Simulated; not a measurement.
## LiOsO3, response to strain

Start from LiOsO$_{3}$ (space group R3c, No. 161; a cell from a computed database, its experimental status unchecked).

```
LiOsO3
1.0
    2.51482     1.45193     4.40634
   -2.51482     1.45193     4.40634
    0.00000    -2.90386     4.40634
Li Os O
2 2 6
Direct
  0.71501   0.71501   0.71501
  0.21501   0.21501   0.21501
  0.50002   0.50002   0.50002
  0.00002   0.00002   0.00002
  0.38073   0.12075   0.75566
  0.75566   0.38073   0.12075
  0.12075   0.75566   0.38073
  0.25566   0.62075   0.88073
  0.88073   0.25566   0.62075
  0.62075   0.88073   0.25566
```

Cartesian axes are those of the cell as printed.

Strains are applied to the cell and any free atomic positions relax.

The values are results of PBEsol, scalar-relativistic without spin-orbit coupling, not measurements.

Notes on the quantities. energy relative to the base: free energy F.

| change | volume per atom | energy relative to the base | largest internal atomic displacement |
|---|---|---|---|
| base | 9.65 Å³ | 0 meV/atom | – |
| isotropic strain −1.41 % | 9.25 Å³ | +9.6 meV/atom | 0.046 Å |
| isotropic strain −1.29 % | 9.28 Å³ | +8.0 meV/atom | 0.043 Å |
| uniaxial strain ε_xx = +3.35 % | 9.98 Å³ | +9.5 meV/atom | 0.069 Å |
| tensor shear ε_yz = −2.39 % | 9.65 Å³ | +8.6 meV/atom | 0.062 Å |

Without a gap, meshes like the base's 11×11×11 leave anisotropic stresses uncertain by several tenths of a GPa, and small strain energies with them. Relaxations started from symmetric cells, and stability against distortions was not tested. Seeded moments were not kept for the base. No Hubbard U is applied, and correlation can decide whether such a compound is a metal. All final runs are without spin polarisation.
